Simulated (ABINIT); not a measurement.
A user runs ABINIT on K (Cmce, 8 atoms in the cell) and asks whether the run is sound. The aim is a self-consistent single point with DFT, PBEsol, plane waves, PAW (JTH v2.0 PBE PAW, files made for PBE).

Cell that was meant: a = 8.7465 Å, b = 8.7465 Å, c = 9.0066 Å, α = 90.00°, β = 90.00°, γ = 62.33°.

Part of the input:

```
# K, JTH v2.0 LDA PAW
pp_dirpath "./"
pseudos "K.LDA_PW-JTH.xml"
acell 8.7465055897 8.7465055897 9.0066020000 Angstrom
rprim
         0.8556668630   -0.5175270231    0.0000000000
```

Output (repeated stretches shortened):

```
 Symmetries : space group Cm c a (# 64); Bravais oC (1-face-center ortho.)

 -outvars: echo values of preprocessed input variables --------
   [... lines left out ...]

 Coarse grid specifications (used for wave-functions):

 getcut: wavevector=  0.0000  0.0000  0.0000  ngfft=  72  72  72
         ecut(hartree)=     20.984   => boxcut(ratio)=   2.05147

 Fine grid specifications (used for densities):

 getcut: wavevector=  0.0000  0.0000  0.0000  ngfft= 100 100 100
         ecut(hartree)=     42.004   => boxcut(ratio)=   2.01385

   7.31515052E+03                                ecore*ucvol(ha*bohr**3)

_setup2: Arith. and geom. avg. npw (full set) are   18895.167   18895.150
--- !BeginCycle
solver: {iscf: 17, nstep: 100, nline: 4, wfoptalg: 10, }
tolerances: {tolvrs: 1.00E-10, }
...

     iter   Etot(hartree)      deltaE(h)  residm     nres2
 ETOT  1  -227.43941924421    -2.274E+02 9.302E-02 1.284E+01
 ETOT  2  -227.87296026909    -4.335E-01 5.473E-03 5.519E+00
 ETOT  3  -227.86805607505     4.904E-03 7.083E-04 1.556E+00
 ETOT  4  -227.86691908985     1.137E-03 3.242E-04 2.295E-01
 ETOT  5  -227.86687539371     4.370E-05 1.468E-04 8.436E-02
   [... 12 lines left out ...]
 ETOT 18  -227.86679884135     3.627E-11 9.839E-07 1.692E-09
 ETOT 19  -227.86679884136    -1.052E-11 1.046E-06 6.903E-10
 ETOT 20  -227.86679884136     5.116E-13 9.124E-07 2.185E-10
 ETOT 21  -227.86679884137    -9.663E-13 9.748E-07 2.004E-11
 At SCF step   21       nres2   =  2.00E-11 < tolvrs=  1.00E-10 =>converged.

 Cartesian components of stress tensor (hartree/bohr^3)
  sigma(1 1)=  6.66106756E-06  sigma(3 2)=  0.00000000E+00
  sigma(2 2)=  5.32277926E-06  sigma(3 1)=  0.00000000E+00
  sigma(3 3)=  8.39469664E-06  sigma(2 1)=  0.00000000E+00

 ----iterations are completed or convergence reached----

 reduced coordinates (array xred) for    8 atoms
       0.778659997679      0.778659997679     -0.000000001091
       0.221339997932      0.221339997932     -0.000000001091
       0.721339997932      0.721339997932      0.499999998909
       0.278659997679      0.278659997679      0.499999998909
       0.318979997500      0.681019998110      0.180149999213
   [... lines left out ...]
 Fermi (or HOMO) energy (hartree) =   0.03608   Average Vxc (hartree)=  -0.20548
   [... lines left out ...]
total_energy        : -2.27866798799846E+02
total_energy_eV     : -6.20057093109200E+03
...

-Cartesian components of stress tensor (GPa)         [Pressure= -1.9985E-01 GPa]
- sigma(1 1)=  1.95975341E-01  sigma(3 2)=  0.00000000E+00
- sigma(2 2)=  1.56601546E-01  sigma(3 1)=  0.00000000E+00
- sigma(3 3)=  2.46980461E-01  sigma(2 1)=  0.00000000E+00

 Calculation completed.
```

Task: Can these results be used? Check the input.

Result: The run is not sound. The fault is the potential file: it was made for LDA, where the PBE file was meant. A pseudopotential or PAW dataset holds the core screening of the functional that it was made with. To fix it, use the PBE file that was meant (PBE is a GGA, as PBEsol is); only a file made for PBEsol itself would match the run's functional fully. The run converged in 21 iterations, and against the sound input the pressure moves little (-0.19 to -0.20 GPa) and the largest force stays at 0.034 eV/Å.

The sound input it was made from differs as follows (other fixes are possible):
```diff
-# K, JTH v2.0 LDA PAW
+# K, JTH v2.0 PBE PAW
-pseudos "K.LDA_PW-JTH.xml"
+pseudos "K.GGA_PBE-JTH.xml"
```

With that input, the run converged in 20 iterations: free energy E − TS -6197.37 eV; Fermi level (on the code's own zero) 0.98 eV; pressure -0.19 GPa; largest force (vector length) 0.034 eV/Å (DFT, PBEsol, plane waves, PAW (JTH v2.0 PBE PAW, files made for PBE)).

On the sound input: the starting cell comes from a database of computed structures (which also holds hypothetical and non-ambient phases and stackings), without a prior relaxation at this level. Its lattice was rescaled by a random factor within 2.5 % of one. Its potentials were made for PBE, not for PBEsol, so a mismatch of functionals remains here too. Without a gap this mesh is coarse (it stands for a supercell whose shortest vector is 18 Å).
